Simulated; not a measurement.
# What holes 5.0×10^21 cm⁻³ does to ZnSe

The parent structure is ZnSe in the zinc blende structure (space group F-43m, No. 216; a = 5.665 Å).

Perturbation: hole doping at 5.0×10^21 cm⁻³ (0.227 per cell), with a uniform compensating background at fixed cell and a 300 K Fermi–Dirac width.

Level of theory: r2SCAN (plane waves to 500 eV, PAW, no SOC). Settings: 23×23×23 k-points, 0.0259 eV Fermi–Dirac smearing.

- Gap between the host's bands = 2.00 eV (base 1.87 eV)
- Gap character = direct at Γ (base direct at Γ)
- Valley order (the lowest conduction-band minima on the path, energy above the VBM, named in the base's zone) = Γ 2.00 eV; L along ⟨111⟩ 3.20 eV; X along ⟨100⟩ 3.56 eV (base Γ 1.87 eV; L along ⟨111⟩ 3.05 eV; X along ⟨100⟩ 3.34 eV)
- Fermi level relative to the doped band's edge (positive inside the band; to 0.05 eV) = +0.50 eV

Final structure:

```xyz
2
Lattice="0.0000 2.8327 2.8327 2.8327 0.0000 2.8327 2.8327 2.8327 0.0000" Properties=species:S:1:pos:R:3 pbc="T T T"
Se     4.2491     4.2491     4.2491
Zn     0.0000     0.0000     0.0000
```
Cell charge +0.227308.

Charged cell with a jellium background: band edges are those of the host's band count, and energies are not comparable with the neutral cell. Relaxations can't break the symmetry they start with, and stability was not tested.

The program is a first-principles code.
